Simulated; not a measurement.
GaN under load (space group P6_3mc), PBE with spin-orbit coupling, rigid bands. Condition of this run: hydrostatic pressure of 16 GPa (compression positive) (the target of the relaxation). Band gap 2.41 eV, N_c = 2.46e18 cm⁻³ and N_v = 8.47e19 cm⁻³ at 300 K, conductivity masses along x (a = (3.11, 0.00, 0.00) Å; b = (-1.55, 2.69, 0.00) Å; c = (0.00, 0.00, 5.06) Å) of 0.226 mₑ (electrons) and 1.34 mₑ (holes). Take k_BT = 0.02585 eV.

**Question.** Find the intrinsic carrier density and the intrinsic Fermi level.

**Answer.** n_i = √(N_c N_v) exp(−E_g/2k_BT) = 1.44e19 × exp(−46.61) = 8.2e-2 cm⁻³. The level lies (k_BT/2) ln(N_v/N_c) = 46 meV from mid-gap (positive towards the conduction band). Each 0.1 eV added to the gap lowers n_i by a factor of 6.9.

**Question.** What thermal injection velocity √(2k_BT/πm) limits a ballistic channel along the direction named?

**Answer.** 1.13e7 cm/s for electrons and 4.65e6 cm/s for holes, a ratio of √(m_h/m_e) = 2.43, for dilute carriers.

**Question.** A film of it is 3 nm thick, with its normal along the direction named. Estimate the confinement energies in an infinite well.

**Answer.** ħ²π²/(2m t²) = 0.376 eV·nm²/(m/mₑ × t²) gives 185 meV for electrons and 31.2 meV for holes, so the gap would widen to about 2.63 eV. Finite barriers and nonparabolic bands lower this, and with several valleys or bands the heaviest mass along the normal sets the lowest level, not this average.

Rigid bands with the computed gap; masses take one relaxation time for all states. Geometry: cell and atoms relaxed with PBEsol.
